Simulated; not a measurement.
The parent structure is SiC (space group P6_3mc, No. 186; a = 3.094 Å, c = 10.129 Å).

(Cell as relaxed with PBE.)

Levels (PAW, earlier PAW set): PBE (420 eV, no spin-orbit coupling); r2SCAN (500 eV, without spin-orbit coupling).

Each level relaxes its own structure.

| base | PBE | r2SCAN |
|---|---|---|
| volume per atom | 10.50 Å³ | 10.33 Å³ |
| lattice parameter a | 3.094 Å | 3.078 Å |
| band gap | 2.22 eV | 2.60 eV |

Modification: full substitution Si → Pb; the structure is relaxed again.

| quantity | PBE | r2SCAN |
|---|---|---|
| c/a ratio | 3.272 | 3.273 |
| shortest interatomic distance | 2.312 Å | 2.292 Å |

PBE's shortest interatomic distance lies 0.0206 Å above r2SCAN's (0.9 %). Neither level is exact; r2SCAN is the comparison here, not a measurement.

With Pb present, leaving out spin-orbit coupling can change the band edges. Stability against distortions was not tested. As relaxed here, PbC is a hypothetical phase, not in the database extracts checked. The final runs are not spin-polarised.
